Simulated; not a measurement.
**Sc: transverse stress against strain**

Sc (hcp, P6_3/mmc, 24.721 Å³/atom at rest, c along z) under a strain ε along a direction in the basal plane (axis x), the other axes held. PBE in a plane-wave DFT program (PAW, default set), 420 eV, 20×20×11 Γ-centred mesh, Fermi-Dirac smearing 0.10 eV; ions are relaxed within the symmetry of each cell. Stress is positive for a compressed cell.

Here s stands for strain and y for stress zz.

```csv
strain (%),stress zz (GPa)
-1.50,0.44
-1.00,0.29
-0.50,0.14
0.00,0.00
0.50,-0.14
1.00,-0.28
1.50,-0.41
3.00,?
```

Q: Using a straight line, estimate the missing y at s = 3.00 from the other rows, showing the fit.

A: Means: s 0, y 0.006. About the means, the sum of products is -1.9850 and the sum of squares of s is 7.0000; the slope is their ratio. Least squares gives y = 0.006 - 0.2836·s. Residuals (row less fit): 0.009, 0.000, -0.008, -0.006, -0.004, -0.002, 0.009; standard error 0.008 (degrees of freedom: 5). The slope gives the elastic constant C13 = 28 ± 0.3 GPa. At the withheld row, y = 0.006 - 0.2836 × 3.0 = -0.845 GPa. The calculation gives -0.80 GPa, 0.045 GPa above the prediction (3.6 % of the range of y in the table). The row lies outside the fitted rows, so this is an extrapolation. From the scatter of the fitted rows alone, a prediction at this place has a standard error of 0.012 GPa, so the miss is 3.8 times that.

One order more, fitted to all 13 runs of the series, follows each within 0.01, so the miss is the next term of a smooth law. In a metal these values are sensitive to mesh and smearing; energies are taken to zero smearing, stresses follow the free energy. Rows are the converged runs of the series near zero and its far end; series whose fitted rows scatter by over a few per cent of the range, as at a crossing or softening among them, aren't shown in this form. Most that stay on the fit to the last digits aren't either.
